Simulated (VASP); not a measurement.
## TiC: energy against volume

TiC (rock salt, Fm-3m, 9.904 Å³/atom and stress up to 0.17 GPa in the relaxed cell, cube axes along x, y and z) under an equal strain ε along all three axes. PBEsol in VASP (plane waves, PAW), 600 eV, 18×18×18 Γ-centred mesh, Methfessel-Paxton smearing 0.10 eV; ions are relaxed, or left where forces stay under 0.02 eV/Å, within the symmetry of each cell.

Here V stands for volume and E for E less E0.

```csv
volume (Å³/atom),E less E0 (meV/atom),pressure (GPa)
9.322,31.38,17.94
9.465,17.39,12.97
9.610,7.62,8.28
9.756,1.88,3.94
9.904,0.00,-0.17
10.053,1.80,-4.03
10.204,7.14,-7.64
10.357,15.84,-11.01
10.510,27.75,-14.17
10.823,?,?
```

Question: Using the third-order Birch-Murnaghan form, a cubic in V^(-2/3), estimate the missing E at V = 10.823 from the other rows, showing the fit.

Answer: With u = V^(-2/3) - 0.217, the rows have u = 0.008767, 0.006487, 0.004234, 0.002021, -0.000167, -0.002314, -0.004438, -0.006536, -0.008584. Least squares gives E = 0.006 + 135.66·u + 392367·u² + 28814·u³. Residuals (row less fit): 0.008, -0.015, 0.004, -0.003, 0.006, 0.007, 0.011, -0.033, 0.015; standard error 0.019 (degrees of freedom: 5). Its minimum lies at u = -0.000173, so V0 = (0.216827)^(-3/2) = 9.904. There d²E/du² = 784700, so B0 = (4/9) × 9.904^(-7/3) × 784700 × 0.160218 = 265 GPa (the last factor turns the table's units into GPa). At the withheld row, u = -0.012622, so E = 0.006 + 135.66 × (-0.012622) + 392367 × (-0.012622)² + 28814 × (-0.012622)³ = 60.746 meV/atom. The calculation gives 60.69 meV/atom, 0.056 meV/atom below the prediction (0.1 % of the range of E in the table). The row lies outside the fitted rows, so this is an extrapolation. From the scatter of the fitted rows alone, a prediction at this place has a standard error of 0.077 meV/atom, so the miss is 0.7 times that.

In a metal these values are sensitive to mesh and smearing; energies are taken to zero smearing, stresses follow the free energy. The runs aren't spin-polarised. Other structures, which can take over under pressure, weren't tried. The same form fitted to the pressure column gives B0' = 4.0. Rows are the converged runs of the series near zero and its far end; series whose fitted rows scatter by over a few per cent of the range, as at a crossing or softening among them, aren't shown in this form.
